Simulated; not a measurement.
**A computed series for IrO2: alloy series**

Base system: IrO₂ in the rutile structure (space group P4_2/mnm, No. 136).

```
IrO2
1.0
    4.47186     0.00000     0.00000
    0.00000     4.47186     0.00000
    0.00000     0.00000     3.15377
Ir O
2 4
Direct
  0.00000   0.00000   0.00000
  0.50000   0.50000   0.50000
  0.30880   0.30880   0.00000
  0.80880   0.19120   0.50000
  0.19120   0.80880   0.50000
  0.69120   0.69120   0.00000
```

The other end (x = 1) is OsO$_{2}$ in the rutile structure (space group P4_2/mnm, No. 136; a model cell): 10.52 Å³/atom, gap zero.

Os replaces a fraction x of Ir; each row is one arrangement (x, atoms in the cell, starting space group or random), fully relaxed.

Level of theory: PBEsol, no spin-orbit coupling, earlier PAW set.

Notes on the quantities. deviation of the volume from the linear: Vegard-type) interpolation.

```tsv
variant	shortest interatomic distance	density	deviation of the volume from the linear
base	1.953 Å	11.81 g/cm³	–
x(Os) = 0.25, 12 atoms, Cmmm	1.925 Å	11.77 g/cm³	+0.1 %
x(Os) = 0.5, 12 atoms, I4_1md	1.940 Å	11.74 g/cm³	+0.1 %
x(Os) = 0.75, 12 atoms, C2/m	1.935 Å	11.71 g/cm³	0.0 %
```

The shortest interatomic distance does not change steadily with x: it is smallest at x = 0.25 and larger again at x = 0.5.

 

These are small ordered cells, not random alloys; other orderings at the same x differ. Stability against distortions was not tested. No Hubbard U is applied, and correlation can decide whether such a compound is a metal. All final runs are without spin polarisation. An odd electron count without spin: Ir3OsO8 and IrOs3O8.
